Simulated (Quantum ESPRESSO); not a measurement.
## Several settings converged on Sb (Im-3m, 1 atom in the cell)

```yaml
crystal:
  lattice:
    - [-1.86198, 1.86198, 1.86198]
    - [1.86198, -1.86198, 1.86198]
    - [1.86198, 1.86198, -1.86198]
  atoms:
    - { symbol: Sb, position: [0.00000, 0.00000, 0.00000] }
```

Base method: LDA (PZ), GBRV 1.5 ultrasoft (LDA) pseudopotentials (plane waves; Quantum ESPRESSO).

Base settings: ecutwfc = 40 Ry; ecutrho = 200 Ry; occupations = smearing; smearing = gaussian; degauss = 0.0073499 Ry; potentials = {Sb: sb_lda_v1.4.uspp.F.UPF}; K_POINTS = automatic 10 10 10 0 0 0; conv_thr = 1e-10 Ry.

The count of work is k-points × plane waves × bands × iterations; it is no time. 

**The wavefunction cutoff**

Moved along: ecutrho.

The second cell is the first with its lattice scaled by 0.98.

The mesh stays at the base's, so the ladder's end is converged at best in this setting alone.

Only quantities that move along the ladder and can be compared are tabulated.

| ecutwfc | free energy less the last step's (meV/atom) | energy of the compressed cell less the first (meV/atom) | pressure (GPa) | count of work / last |
|---|---|---|---|---|
| 18 Ry | 36931.22 | -137.41 | -898.00 | 0.11 |
| 28 Ry | 1025.04 | 30.79 | -50.29 | 0.22 |
| 34 Ry | 56.19 | 20.66 | -4.16 | 0.28 |
| 60 Ry | 3.64 | 21.24 | -0.11 | 0.66 |
| 80 Ry | 0.00 | 21.17 | -0.10 | 1.0 |

Coarsest ecutwfc that holds the free energy within 5 meV/atom: not settled: the last two steps still differ by 3.6 meV/atom, over half the tolerance, so the ladder does not show it.

Coarsest ecutwfc that holds the pressure within 0.05 GPa of the last step, with all finer ones: 60 Ry; the step before is off by 4.1 GPa.

Coarsest ecutwfc that holds the energy of the compressed cell less the first within 2 meV/atom of the last step, with all finer ones: 34 Ry, at 0.28 of the last step's count of work; the step before is off by 9.6 meV/atom.

At the lowest cutoff the pressure lies 898 GPa under the last step's, the usual sign of Pulay stress in an incomplete plane-wave basis.

**The density cutoff**

The second cell is the first with its lattice scaled by 0.98.

The mesh stays at the base's, so the ladder's end is converged at best in this setting alone.

Only quantities that move along the ladder and can be compared are tabulated.

```csv
ecutrho,free energy less the last step's (meV/atom),energy of the compressed cell less the first (meV/atom),pressure (GPa)
80 Ry,-63.27,14.29,2.36
120 Ry,-0.59,21.17,-0.06
160 Ry,0.04,21.06,-0.08
200 Ry,-0.15,21.39,-0.08
240 Ry,-0.01,21.20,-0.08
320 Ry,-0.04,21.26,-0.08
400 Ry,0.03,21.16,-0.08
480 Ry,-0.04,21.27,-0.08
640 Ry,0.00,21.21,-0.08
```

Coarsest ecutrho that holds the pressure within 0.1 GPa of the last step, with all finer ones: 120 Ry; the step before is off by 2.4 GPa.

Coarsest ecutrho that holds the energy of the compressed cell less the first within 2 meV/atom of the last step, with all finer ones: 120 Ry; the step before is off by 6.9 meV/atom.

Coarsest ecutrho that holds the free energy within 0.5 meV/atom of the last step, with all finer ones: 160 Ry; the step before is off by 0.59 meV/atom.

On the base run: the starting cell comes from a database of computed structures (which also holds hypothetical and non-ambient phases and stackings), without a prior relaxation at this level. Its lattice was rescaled by up to half a per cent.
